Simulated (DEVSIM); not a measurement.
System: Mo/ZrO2/p-Si capacitor, at 400 K.

| layer (left to right) | material | thickness (nm) | Na (cm⁻³) |
|---|---|---|---|
| 1 | ZrO2 | 23.0 | - |
| 2 | Si | 1200 | 2.2e17 |

Metal gate on the left, work function 4.6 eV. Fixed charge at the semiconductor interface 0 cm⁻² (in units of +e); no interface traps.

The device is made up for the run: typed textbook-type constants, with dimensions and the other settings drawn at random. Values at 300 K; Nc and Nv go as T^1.5, mobilities as T to minus their exponent, the gap by Varshni's rule with the affinity fixed.

```
parameter         ZrO2        Si
----------------  ----  --------
gap (eV)           5.7     1.124
affinity (eV)      2.6      4.05
permittivity        25      11.7
Nc (cm⁻³)            -   2.86e19
Nv (cm⁻³)            -    3.1e19
Varshni α (eV/K)     -  0.000473
Varshni β (K)        -       636
```

Simulated with DEVSIM: 1D Poisson equation in equilibrium, Boltzmann statistics, complete ionisation; no quantum confinement or tunnelling. Metal contacts follow the ideal Schottky-Mott rule: no Fermi-level pinning, no interface dipoles.

The fixed charge was swept, all else fixed.

| fixed charge (cm^-2) | flat-band voltage (V) | threshold voltage (band bending 2φF) (V) |
|---|---|---|
| -2.55e12 | 0.06 | 1.03 |
| -1.28e12 | -0.15 | 0.82 |
| 0 | -0.36 | 0.61 |
| 1.28e12 | -0.57 | 0.39 |
| 2.55e12 | -0.79 | 0.18 |

From the first row to the last the flat-band voltage goes from 0.06 to -0.79. From the first row to the last the threshold voltage (band bending 2φF) goes from 1.03 to 0.18.
